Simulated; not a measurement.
Consider the formation energy of Sn2SO (Pmn2₁) from the elements. Reaction: S (Fddd) + 2 Sn (white tin) + 1/2 O2 (gas) → Sn2SO (Pmn2₁). Negative: the products are lower in energy. The value is per atom of the solid.

Sn2SO (Pmn2₁), 8 atoms in the cell; this is a cell whose start was taken from, or built on, an entry of a structure database, and that this text hasn't matched to a measured one, k-point mesh 10×8×4 on the run's own vectors.
```yaml
crystal:
  lattice:
    - [-3.67784, 0.00000, 0.00000]
    - [0.00000, 0.00000, -4.36360]
    - [0.00000, -10.95560, 0.00000]
  atoms:
    - { symbol: Sn, position: [0.00000, 0.59059, 0.86243] }
    - { symbol: Sn, position: [0.50000, 0.31419, 0.61179] }
    - { symbol: Sn, position: [0.50000, 0.09059, 0.13757] }
    - { symbol: Sn, position: [0.00000, 0.81419, 0.38821] }
    - { symbol: O, position: [0.00000, 0.07869, 0.55141] }
    - { symbol: S, position: [0.50000, 0.01653, 0.89806] }
    - { symbol: O, position: [0.50000, 0.57869, 0.44859] }
    - { symbol: S, position: [0.00000, 0.51653, 0.10194] }
```

S (Fddd), 32 atoms in the cell, k-point mesh 4×4×4 on the run's own vectors. Conventional cell: a = 10.3211 Å, b = 12.6924 Å, c = 24.3750 Å, α = 90.00°, β = 90.00°, γ = 90.00°.

Sn (white tin, I4₁/amd), 2 atoms in the cell, k-point mesh 22×22×22 on the run's own vectors. Conventional cell: a = b = 5.8626 Å, c = 3.1683 Å, α = β = γ = 90.00°.

An isolated O2 molecule (triplet) in a box of 11 × 11 × 13 Å.

Computed with an electronic-structure code (plane waves, PAW), the program's default PAW set, cutoff 500 eV. The structures are at rest with PBE+D3(BJ); other levels are single points on them. Neutral cells; Fermi-Dirac smearing of at most 0.10 eV in the solids, energies taken to zero width. The lattices are those relaxed with PBE+D3(BJ), so at other levels the solids can be strained. Larger cells are relaxed from a start prepared with the learned potential CHGNet, on a coarser mesh till forces fall under 0.03 eV/Å, which some starts already meet. Nuclei at rest; no vibrational terms. Cells are local rest points, mostly with their start's symmetry. Spin-orbit coupling is left out.

Question: Give the value at the level r2SCAN+D4.

Answer: -0.89 eV/atom, for S (Fddd) + 2 Sn (white tin) + 1/2 O2 (gas) → Sn2SO (Pmn2₁).

The program is a quantum-chemistry and plane-wave code.
